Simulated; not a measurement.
The reference is CdS in the zinc blende structure (space group F-43m, No. 216; a = 5.8777 Å).

Structures relaxed with r2SCAN (PAW; 500 eV plane waves; no spin-orbit coupling).

Base:

Simulated powder pattern, Cu Kα1, λ = 1.54056 Å (kinematic, ideal powder, no thermal factors, no anomalous dispersion; the 8 strongest lines at most, above 2 %, up to 2θ = 90°):

```csv
2θ (°),I/Imax (%),hkl
26.24,100,(111)
30.39,23,(200)
43.51,56,(220)
51.53,44,(311)
63.23,8.7,(400)
69.67,17,(331)
79.88,18,(422)
85.84,13,(333)
```

After one change:

Simulated powder pattern, Cu Kα1, λ = 1.54056 Å (kinematic, ideal powder, no thermal factors, no anomalous dispersion; the 8 strongest lines at most, above 2 %, up to 2θ = 90°):

| 2θ (°) | I/Imax (%) |
|---|---|
| 28.67 | 100 |
| 33.22 | 12 |
| 47.69 | 61 |
| 56.59 | 41 |
| 69.74 | 9.1 |
| 77.07 | 15 |
| 79.47 | 3.5 |
| 88.89 | 19 |

### Question
Which change produced these results?
A) Cd → Be
B) Cd → Zn
C) S → Os

### Answer
B, Cd → Zn. Its volume per atom is 19.56 Å³ against 25.38 Å³, and its space group is F-43m (No. 216).

Stability against distortions was not tested. As relaxed here, CdOs is a hypothetical phase, not in the database extracts checked. All final runs are without spin polarisation. CdOs has a high density of states at the Fermi level and may be magnetic at this level.
